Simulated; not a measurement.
```xyz
48
Lattice="4.0438 0.0000 0.0000 -2.0219 3.5020 0.0000 0.0000 0.0000 79.6257" Properties=species:S:1:pos:R:3 pbc="T T T"
Al     0.0000     0.0000     0.0079
As     0.0000     0.0000     2.4966
Al     0.0000     4.6693     3.3234
As     0.0000     4.6693     5.8044
Al     0.0000     2.3347     6.6323
As     0.0000     2.3347     9.1131
Al     0.0000     0.0000     9.9470
As     0.0000     0.0000    12.4356
Al     0.0000     2.3347    13.2679
As     0.0000     2.3347    15.7555
Al     0.0000     0.0000    16.5882
As     0.0000     0.0000    19.0760
Al     0.0000     2.3347    19.9088
As     0.0000     2.3347    22.3966
Al     0.0000     0.0000    23.2294
As     0.0000     0.0000    25.7170
Al     0.0000     2.3347    26.5498
As     0.0000     2.3347    29.0385
Al     0.0000     0.0000    29.8653
As     0.0000     0.0000    32.3463
Al     0.0000     4.6693    33.1742
As     0.0000     4.6693    35.6550
Al     0.0000     2.3347    36.4889
As     0.0000     2.3347    38.9775
Al     0.0000     4.6693    39.8098
As     0.0000     4.6693    42.2974
Al     0.0000     2.3347    43.1301
As     0.0000     2.3347    45.6179
Al     0.0000     4.6693    46.4507
As     0.0000     4.6693    48.9385
Al     0.0000     2.3347    49.7713
As     0.0000     2.3347    52.2589
Al     0.0000     4.6693    53.0917
As     0.0000     4.6693    55.5804
Al     0.0000     2.3347    56.4072
As     0.0000     2.3347    58.8882
Al     0.0000     0.0000    59.7161
As     0.0000     0.0000    62.1969
Al     0.0000     4.6693    63.0308
As     0.0000     4.6693    65.5194
Al     0.0000     0.0000    66.3517
As     0.0000     0.0000    68.8393
Al     0.0000     4.6693    69.6720
As     0.0000     4.6693    72.1598
Al     0.0000     0.0000    72.9926
As     0.0000     0.0000    75.4804
Al     0.0000     4.6693    76.3132
As     0.0000     4.6693    78.8008
```

The numbers are results of PBE (plane waves to 420 eV, PAW), not measurements. Scalar-relativistic, without spin–orbit coupling; PBE gaps are too small against experiment. Its k-point mesh 9×9×1, Fermi–Dirac width 0.01 eV.

Q: Which polytype is this, and how does it compare with the cubic form?

A: AlAs 24R (hcchhhhh), stacking ACBABABABACBCBCBCBACACAC, hexagonality 75 %, space group R3m (a stacking that need not occur in nature); +4.1 meV/atom against 3C, layer spacing over a = 0.8205 (ideal 0.8165).
